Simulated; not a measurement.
How the smallest direct gap on the k points sampled of ZrO2 (Pbca, No. 61, 24 atoms in the cell; start mp-1190186; a measured phase of this formula has another space group) moves with the method

No measured value is used here.

```csv
level (code),value (eV),cell (Å³/atom)
LDA,3.89,10.89
PBEsol+SOC,3.87,11.14
r²SCAN+SOC,(withheld),11.14
r²SCAN+rVV10,4.43,11.22
HSE06,5.56,11.14
```

Q: Complete the blanks.

A: 
- r²SCAN+SOC, value (eV): 4.46

At these levels the smallest gap is indirect and lower: LDA 3.76, PBEsol+SOC 3.74, r²SCAN+SOC 4.32, r²SCAN+rVV10 4.29, HSE06 5.43 eV. Computed values are for a static lattice. Spin–orbit coupling is included only where a level's name says +SOC; with heavier elements it mostly lowers gaps and can invert bands.  Values are at the PBEsol cell; LDA at the level's own relaxed cell; r²SCAN+rVV10 at the level's own equilibrium cell. Cutoffs and k meshes differ between the levels. The program's density-functional and Hartree–Fock values are scalar-relativistic unless marked +SOC, with PAW data made under PBE.

A start named mp-… is a Materials Project structure, which need not be a measured phase.
